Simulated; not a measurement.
We consider GaSe (P-6m2, No. 187), described by PBEsol (plane waves, PAW).

Numerical settings: plane-wave cutoff 500 eV, 12×12×4 k mesh (along the axes of the cell as run), gaussian smearing 0.02 eV, scalar-relativistic PAW data made under PBE.

Cell (relaxed at this level):

Space group P-6m2 (No. 187); a = b = 3.747 Å, c = 16.342 Å, α = β = 90.00°, γ = 120.00°

```
atom  site  symmetry       x       y       z
----  ----  --------  ------  ------  ------
Ga      2g       3m.  0.0000  0.0000  0.0744
Ga      2i       3m.  0.6667  0.3333  0.4256
Se      2i       3m.  0.6667  0.3333  0.1461
Se      2h       3m.  0.3333  0.6667  0.3539
```

**Question.** What does this level give for the band gap?

**Answer.** 
- band gap: 1.03 eV (on the SCF k mesh)

Note: the cell comes from a level without a dispersion term, which matters for the spacing of layers, chains or molecules; the cell has widely spaced layers and the level no dispersion term, so their spacing and the moduli can rest on weak binding.

Spin–orbit coupling is not included.

Computed values are for the static lattice.

Cost on a shared machine: about 14 core-minutes (a rough figure).

The program is a quantum-chemistry and plane-wave code.
